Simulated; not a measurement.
## Band gap (eV)

Cell A: In2O3 (bixbyite, Ia-3), 40 atoms in the cell, k-point mesh 5×5×5 on the run's own vectors. Conventional cell: a = 10.2861 Å, b = 10.2861 Å, c = 10.2861 Å, α = 90.00°, β = 90.00°, γ = 90.00°.

Cell B: ZnO (wurtzite, P6₃mc), 4 atoms in the cell, k-point mesh 12×12×8 on the run's own vectors. Conventional cell: a = b = 3.2794 Å, c = 5.2936 Å, α = β = 90.00°, γ = 120.00°.

Computed with an electronic-structure code (plane waves, PAW), the program's default PAW set, cutoff 420 eV, 500 eV for r2SCAN. The structures are at rest with PBE; other levels are single points on them. HSE06 runs on coarser k-point meshes, its gaps mended by the PBE difference between the two meshes. Neutral cells; Fermi-Dirac smearing of at most 0.05 eV in the solids, energies taken to zero width. The lattices are those relaxed with PBE, so at other levels the solids can be strained, which adds to the spread. Larger cells are relaxed from a start prepared with the learned potential CHGNet, on a coarser mesh till forces fall under 0.03 eV/Å, which some starts already meet. The structures are the rest points that the relaxations reached, not proven lowest. Spin-orbit coupling is left out. A dispersion term ran beside these levels; it doesn't touch the electrons. Gaps are highest filled to lowest empty Kohn-Sham level on the run's k-point mesh, states of defects and surfaces included; edges off the mesh make the true gap smaller, and under 0.08 eV counts as none.

```json
[
 {"system": "A", "PBE": "0.94", "r2SCAN": "1.44", "HSE06": "?"},
 {"system": "B", "PBE": "0.74 (direct)", "r2SCAN": "1.17 (direct)", "HSE06": "2.43"}
]
```

Problem. Fill in the missing entries.

Solution. 
- A, HSE06: 2.36

The program is an electronic-structure code.
